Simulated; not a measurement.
Input and output of a self-consistent single point for LaNi2B2C (I4/mmm, 6 atoms in the cell) (unnamed code).

Level of theory: LDA (PW92) with spin-orbit coupling, PAW files made with PBE (plane waves; the unnamed code).

```yaml
crystal:
  lattice:
    - [-1.88921, 1.88921, 4.90920]
    - [1.88921, -1.88921, 4.90920]
    - [1.88921, 1.88921, -4.90920]
  atoms:
    - { symbol: La, position: [0.00000, 0.00000, 0.00000] }
    - { symbol: Ni, position: [0.75000, 0.25000, 0.50000] }
    - { symbol: Ni, position: [0.25000, 0.75000, 0.50000] }
    - { symbol: B, position: [0.34813, 0.34813, 0.00000] }
    - { symbol: B, position: [0.65187, 0.65187, 0.00000] }
    - { symbol: C, position: [0.50000, 0.50000, 0.00000] }
```

Reference input (self-consistent single point, DFT, LDA (PW92), plane waves, PAW files made with PBE): kpoints.mp_grid.grid = 8 8 8; hamiltonian.xc = lda; hamiltonian.pseudopotentials = {kind: paw} (the program's default PAW files); scf.occupations.method = fermi_dirac; scf.occupations.width = 0.1 eV. This run's input differs from it in these lines:

Unnamed-code input:
```diff
@@ -16,3 +16,6 @@
   xc: lda
-  pseudopotentials: { paw: { folder: ./paw }, kind: paw }
+  pseudopotentials: { paw: { folder: ./paw }, kind: paw_fr }
+magnetization:
+  noncollinear: true
+  spin_orbit: true
 scf:
```

The program printed (abridged):

```
SCF iter   1: F=—  HF=-18175.626829 eV  |F-HF|=—  |Δ(HF+E_count)|=         —  Δρ=1.40e-1  dr2=1.22e1  dr2_m=0.00e0 (ungated)  ethr=3.10e-3  |M|=0.00e0 ∫|m|=0.00e0 μB  |m|>n=0.0e0 m-floor=0.0e0 τ_xc=0.0e0  β_m=0.30  ⟨swp⟩=4.4  Hψ=9986  notcnv=0
all-band conjugate gradients solve this SCF's bands
preconditioner: auto → Kerker (q_TF=auto, 2.636 Å⁻¹)
spin=Noncollinear: Kerker preconditioning applied to the charge; magnetization (m_x, m_y, m_z) channels mix plain (no charge-response kernel on spin).
   [... lines left out ...]
SCF iter  10: F=—  HF=-18174.116872 eV  |F-HF|=—  |Δ(HF+E_count)|=   4.50e-8  Δρ=1.76e-5  dr2=2.12e-7  dr2_m=0.00e0 (ungated)  ethr=1.75e-10  |M|=0.00e0 ∫|m|=0.00e0 μB  |m|>n=0.0e0 m-floor=0.0e0 τ_xc=0.0e0  β_m=0.93  ⟨swp⟩=8.9  Hψ=9600  notcnv=0
SCF iter  11: F=-18174.116872 eV  HF=-18174.116872 eV  |F-HF|=2.25e-8  |Δ(HF+E_count)|=   1.88e-8  Δρ=5.89e-6  dr2=2.37e-8  dr2_m=0.00e0 (ungated)  ethr=1.75e-10  |M|=0.00e0 ∫|m|=0.00e0 μB  |m|>n=0.0e0 m-floor=0.0e0 τ_xc=0.0e0  ⟨swp⟩=3.1  Hψ=7623  notcnv=0
SCF 1 converged in 11 iterations: F = -18174.116872 eV  dr2 = 2.37e-8
Magnetization: |M| = 0.0000 μB,  M = (+0.0000, +0.0000, +0.0000) μB
Absolute magnetization: 0.0000 μB (∫|m|)
  site 0: m = (+0.0000, +0.0000, +0.0000) μB, |m| = 0.0000 μB  (R = 1.10 Å)
  site 1: m = (+0.0000, +0.0000, +0.0000) μB, |m| = 0.0000 μB  (R = 0.87 Å)
  site 2: m = (+0.0000, +0.0000, +0.0000) μB, |m| = 0.0000 μB  (R = 0.87 Å)
  site 3: m = (+0.0000, +0.0000, +0.0000) μB, |m| = 0.0000 μB  (R = 0.62 Å)
  site 4: m = (+0.0000, +0.0000, +0.0000) μB, |m| = 0.0000 μB  (R = 0.62 Å)
  site 5: m = (+0.0000, +0.0000, +0.0000) μB, |m| = 0.0000 μB  (R = 0.62 Å)
Free energy (F): -18174.116872 eV
Internal energy: -18174.037940 eV  (E = F + TS)
E sigma→0 (E₀):  -18174.077406 eV
Entropy (-TS):   -0.078932 eV (-13.155 meV/atom)
Fermi energy:    14.108986 eV
   [... lines left out ...]
  atom   6  C     -0.00000000     0.00000000     0.00000000
--- Stress (GPa, compression-positive) ---
       -8.881886       0.000000       0.000000
        0.000000      -8.881886       0.000000
        0.000000       0.000000      -8.385305
  P = ⅓ Tr σ = -8.7164 GPa (-87.164 kbar)
  The stress holds the Pulay correction. Without it, at fixed plane waves, as pw.x and ABINIT print it: P = -8.8700 GPa
```

The run converged in 11 iterations. Against the reference run the pressure stays at -8.72 GPa and the largest force moves little (0.045 to 0.042 eV/Å).

The starting cell comes from a database of computed structures (which also holds hypothetical and non-ambient phases and stackings), without a prior relaxation at this level. With a pressure of about -9 GPa the cell is away from its equilibrium volume at this level. The unnamed code's pressure includes its estimate of the finite-basis (Pulay) stress.
